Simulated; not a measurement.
InSeBr (model structure, started from the BiTeI type, P3m1, No. 156, 3 atoms in the cell), treated with dielectric-dependent PBEsol hybrid (PAW).

Numerical settings: plane-wave cutoff 460 eV, 9×9×4 k mesh (along the axes of the cell as run), Fermi–Dirac smearing 0.01 eV, exact-exchange fraction 0.150 as found, scalar-relativistic PAW data made under PBE.

Cell (relaxed with PBE-D3(BJ)):

```yaml
crystal:
  lattice:
    - [3.96073, 0.00000, 0.00000]
    - [-1.98036, 3.43009, 0.00000]
    - [0.00000, 0.00000, 6.20976]
  atoms:
    - { symbol: In, position: [0.00000, 0.00000, 0.91367] }
    - { symbol: Se, position: [0.66667, 0.33333, 0.69796] }
    - { symbol: Br, position: [0.33333, 0.66667, 0.20768] }
```

Question: Give the computed band gap.

Answer: 
* **band gap**: 2.34 eV (on the SCF k mesh)

Note: the relaxation could raise the start's symmetry but not lower it, so the cell can be a saddle point; cell and atoms aren't relaxed at this level (largest force component 0.42 eV/Å, pressure -1.6 GPa); the spacing of the layers is that of the PBE-D3(BJ) relaxation, which includes dispersion.

Spin–orbit coupling is not included.

A model structure was made by putting elements into a prototype or built by hand; it is no filed structure, need not be a known phase, and can be a saddle point held by its symmetry.

The program is a first-principles code.
